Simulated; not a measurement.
# Response to strain in BAs

The parent structure is BAs in the zinc blende structure (space group F-43m, No. 216; a = 4.809 Å). Axes: x, y, z lie along the cube axes.

Strains are applied to the cell and any free atomic positions relax.

Calculations: PBE, no spin-orbit coupling.

Notes on the quantities. energy relative to the base: free energy F; pressure: mean of the normal stresses, compression positive.

```tsv
case	band gap	gap character	energy relative to the base	shortest interatomic distance	pressure
base	1.21 eV	–	0 meV/atom	2.082 Å	0.00 GPa
uniaxial strain ε_zz = −3.00 %	0.72 eV	indirect, Γ → Γ–M (78 % along)	+11 meV/atom	2.062 Å	4.26 GPa
uniaxial strain ε_zz = −2.50 %	0.80 eV	indirect, Γ → Γ–M (78 % along)	?	2.065 Å	3.50 GPa
uniaxial strain ε_zz = −1.50 %	0.97 eV	indirect, Γ → Γ–M (82 % along)	+2.6 meV/atom	2.072 Å	2.05 GPa
uniaxial strain ε_zz = −1.00 %	1.05 eV	indirect, Γ → Γ–M (82 % along)	+1.2 meV/atom	2.076 Å	1.35 GPa
uniaxial strain ε_zz = +0.50 %	1.18 eV	indirect, Γ → Γ–X (82 % along)	+0.3 meV/atom	2.086 Å	-0.65 GPa
uniaxial strain ε_zz = +1.00 %	1.15 eV	indirect, Γ → Γ–X (82 % along)	+1.2 meV/atom	2.089 Å	-1.28 GPa
uniaxial strain ε_zz = +2.00 %	1.08 eV	indirect, Γ → Γ–X (82 % along)	+4.6 meV/atom	2.096 Å	-2.50 GPa
uniaxial strain ε_zz = +2.50 %	1.05 eV	indirect, Γ → Γ–X (82 % along)	+7.1 meV/atom	2.100 Å	-3.08 GPa
uniaxial strain ε_zz = +3.00 %	1.02 eV	indirect, Γ → Γ–X (82 % along)	+10 meV/atom	?	-3.65 GPa
```

**Question.** What belongs in the blanks?

**Answer.** 
- uniaxial strain ε_zz = −2.50 %, energy relative to the base: +7.4 meV/atom
- uniaxial strain ε_zz = +3.00 %, shortest interatomic distance: 2.104 Å

Whether these cells are dynamically stable was not tested. Labels are those of the standard path for the cell's own space group.
